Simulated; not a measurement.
**Ni on the Zn site + O vacancy (Ni_Zn+V_O) in wurtzite ZnO**

Method: PBE, PAW (plane waves to 420 eV). Cell: 96 sites, 3×2×2 repeats of a cell of 8 atoms; final energies on a 2×2×2 shifted mesh. Sites at the start: the Zn site; O 2.00 Å away. Energies of charged states are corrected for periodic images (point charge plus alignment at distant sites). Dielectric constants: PBE linear response of the host. Host gap at this level: 0.74 eV. A cell of this size leaves errors of a few tenths of an eV. PBE underestimates the host's gap, which shifts levels and can delocalise carriers. Spin–orbit coupling is left out, and no Hubbard U is applied to the open shells. Each state is the lowest found from its start.

Formation energies E_f are given with the Fermi level at the valence-band maximum. Chemical conditions: O-rich (Δμ(O) = 0.00 eV, Δμ(Zn) = -2.85 eV, Δμ(Ni) = -0.99 eV, bounded by NiO (Fm-3m), run ferromagnetic in a two-atom cell although its ground state is antiferromagnetic, which makes E_f somewhat too low; only phases computed here count, gases as isolated molecules at 0 K). Reference phases: Ni: fcc Ni, ferromagnetic, O: O2 molecule in a box, Zn: hcp Zn.

The name describes the start; the neighbours show where the atoms ended.

Charges with a result: +2, +1, 0, −1. Others weren't obtained, and one of them could lie lower, also by skipping a charge.

| charge | moment (μB) | largest move off a lattice site (Å) | neighbours of the last Ni atom of the defect at the end (Å) | image correction with alignment (eV) | E_f, O-rich (eV) | above the lowest spin state (eV) |
|---|---|---|---|---|---|---|
| +2 | 2.0 | 0.45 | O 1.87, O 1.87, O 1.88, Zn 3.05, Zn 3.05, Zn 3.12, Zn 3.12 | 0.54 | 2.10 | 0.00 |
| +2† | not spin-polarised | 0.55 | O 1.83, O 1.83, O 1.87, Zn 2.85, Zn 2.85 | 0.53 | – | 0.72 |
| +1† | 3.0 | 0.10 | O 1.90, O 1.90, O 1.90 | 0.14 | – | 0.00 |
| 0† | 2.0 | 0.27 | O 1.96, O 1.96, O 1.96, Zn 2.95, Zn 3.00, Zn 3.00 | 0.00 | 3.83 | 0.00 |
| 0† | not spin-polarised | 0.24 | O 1.99, O 2.01, O 2.01, Zn 2.87, Zn 2.90, Zn 2.91 | 0.00 | 4.62 | 0.79 |
| −1† | 1.0 | 0.46 | O 2.07, O 2.13, O 2.13, Zn 2.63, Zn 2.63, Zn 2.65 | 0.18 | – | 0.00 |

† Not settled in this cell, so no level is given: charge +1: level within 0.1 eV of a band edge or past it; charge 0: level within 0.1 eV of a band edge or past it; charge −1: level within 0.1 eV of a band edge or past it.

Starting moments that weren't kept: charge +1 began with 1 μB and ended with 3.0.

Flagged in the runs: a host whose relaxation on this sampling wasn't shown to rest.

All states together cost very roughly 8 core-hours.
